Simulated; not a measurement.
Point defect C_O in corundum

The numbers are results of PBE, PAW (plane waves to 420 eV), not measurements. A 2×2×1 supercell of 120 sites was used; the energies come from a 2×2×2 Γ-centred sampling of its zone. Site at the start: the O site. Energies of charged states are corrected for periodic images (point charge plus alignment at distant sites). Dielectric constants: PBE linear response of the host. Host gap at this level: 5.85 eV. These values are not converged in cell size to better than tenths of an eV. Levels are measured in PBE's own, too narrow, gap. Spin–orbit coupling is left out. Each state is the lowest found from its start. Only charges from −2 to +1 were run, and +1 only from a moment of 1 μB: its high-spin state (3 μB) wasn't tried and could lie lower, which would raise ε(+1/0).

Formation energies E_f are given with the Fermi level at the valence-band maximum. Chemical conditions: Al-rich (Δμ(O) = -4.96 eV, Δμ(C) = -0.21 eV, bounded by Al4C3 (R-3m); only phases computed here count, gases as isolated molecules at 0 K); O-rich (Δμ(O) = 0.00 eV, Δμ(C) = -4.05 eV, bounded by CO2 (Pa-3); only phases computed here count, gases as isolated molecules at 0 K). Reference phases: C: graphite, O: O2 molecule in a box.

| charge | moment (μB) | point group | largest move off a lattice site (Å) | image correction with alignment (eV) | E_f, Al-rich (eV) | E_f, O-rich (eV) | above the lowest spin state (eV) |
|---|---|---|---|---|---|---|---|
| +1 | 1.0 | C2 | 0.23 | 0.15 | 3.38 | 12.19 | 0.00 |
| 0 | 2.0 | C2 | 0.13 | 0.00 | 4.75 | 13.56 | 0.00 |
| 0 | not spin-polarised | C2 | 0.19 | 0.00 | 4.89 | 13.70 | 0.14 |
| −1 | 1.0 | C2 | 0.11 | 0.19 | 7.31 | 16.12 | 0.00 |
| −2 | not spin-polarised | C2 | 0.13 | 0.73 | 11.50 | 20.30 | 0.00 |

Point groups are those of the whole cell at tolerances of 0.03 and 0.1 Å ("near" where only the looser one holds); none is given for unsettled states.

Transition levels above the valence-band maximum: ε(+1/0) = 1.37 eV; ε(0/−1) = 2.56 eV; ε(−1/−2) = 4.19 eV. On the lower envelope of the states run (a charge of +2 could still take over near the valence-band maximum), inside the gap: (+1/0) at 1.37 eV; (0/−1) at 2.56 eV; (−1/−2) at 4.19 eV.

Flagged in the runs: a host whose relaxation on this sampling wasn't shown to rest.

All states together cost about 5 core-hours (a rough figure).
